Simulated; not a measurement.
System: Br vacancy in CaBr2 (P4_2/mnm) (charge state +1). The step: one Br atom jumps into the vacancy from a nearby Br site; the atom moves 3.53 Å along (-0.36, 0.36, 0.00) of the unit cell; the moving atom starts with neighbours 2 Ca at 2.84, Ca at 3.09 Å and ends with 2 Ca at 2.84, Ca at 3.09 Å. A PBE band (plane-wave PAW, the Γ point alone, 48 host sites, 24 SCF runs with any check of the saddle's order, static, no finite-size correction) gives a forward barrier of 0.65 eV. The saddle point's order was not checked, and it lies on a symmetry element of the cell, where a band can be held. The charge state is imposed; whether it is stable for some Fermi level was not computed. Forms of the defect that were not tried may lie lower.

Single points at the band's start and saddle point can refine it. Rough cost of one point, in units of the band's mean SCF on the same machine:

```csv
Level,Cost of one point
"PBE, a 2×2×2 k-point mesh shifted by half a step",about 10
"r2SCAN at 500 eV, the Γ point alone",about 5
"HSE06, Γ point alone",about 40
```

Task: Which of these move the barrier by more than 0.1 eV, and how far does each move it?

Result: Not one does. PBE, a 2×2×2 k-point mesh shifted by half a step: +0.04 eV; r2SCAN at 500 eV, the Γ point alone: +0.07 eV; HSE06, Γ point alone: +0.01 eV. Each functional is compared with PBE at the same k-points.

The program is an electronic-structure code.
